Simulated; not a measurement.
Start from Si (space group Ia-3, No. 206; a = 6.659 Å).

Level of theory: DFT with PBE, PAW potentials and a 420 eV plane-wave cutoff, no spin-orbit coupling.

One change was made to it. Results:

```csv
quantity,base,after
space group,Ia-3 (No. 206),Ia-3 (No. 206)
shortest interatomic distance,234.1 pm,306.7 pm
```

### Question
Which change produced these results?
A) Si → Pt
B) Si → Cu
C) Si → Pb

### Answer
C, Si → Pb. For comparison, the shortest interatomic distance in the other runs: Si → Cu gives 225.9 pm; Si → Pt gives 246.5 pm.

Swap products start from the parent's structure and symmetry; they can be hypothetical, and stability was not tested. Run without spin polarisation: Cu and Pt.
